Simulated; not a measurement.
Reference: InP (F-43m), PBE with spin-orbit coupling, rigid bands (plane waves, PAW); axes and stresses refer to this cell.

```yaml
crystal:
  lattice:
    - [0.00000, 2.93899, 2.93899]
    - [2.93899, 0.00000, 2.93899]
    - [2.93899, 2.93899, 0.00000]
  atoms:
    - { symbol: In, position: [0.00000, 0.00000, 0.00000] }
    - { symbol: P, position: [0.25000, 0.25000, 0.25000] }
```

The hole conductivity mass is 0.57 mₑ. The electron conductivity mass is 0.064 mₑ. The Seebeck coefficient, n-type 1e19 cm⁻³ comes out as -47 μV/K.

Task: Change: biaxial stress in (001) of -2 GPa (compression positive). What happens to hole conductivity mass, electron conductivity mass, Seebeck coefficient, n-type 1e19 cm⁻³?

Result: hole conductivity mass shrinks to 0.27 mₑ; electron conductivity mass falls to 0.054 mₑ; Seebeck coefficient, n-type 1e19 cm⁻³ falls in size to -43 μV/K.

Task: Change: biaxial stress in (001) of 1 GPa (compression positive). What happens to hole conductivity mass, electron conductivity mass, Seebeck coefficient, n-type 1e19 cm⁻³?

Result: hole conductivity mass decreases to 0.49 mₑ; electron conductivity mass goes up to 0.068 mₑ; Seebeck coefficient, n-type 1e19 cm⁻³ grows in size to -48 μV/K.

Masses are for dilute carriers at 300 K, harmonic means over directions unless an axis is named. Seebeck coefficients are for the stated density at 300 K, with one relaxation time for all states and whether or not that doping can be reached. Stresses and pressures are the targets of the relaxation.  The structure type is held under load, also where the real crystal would transform.
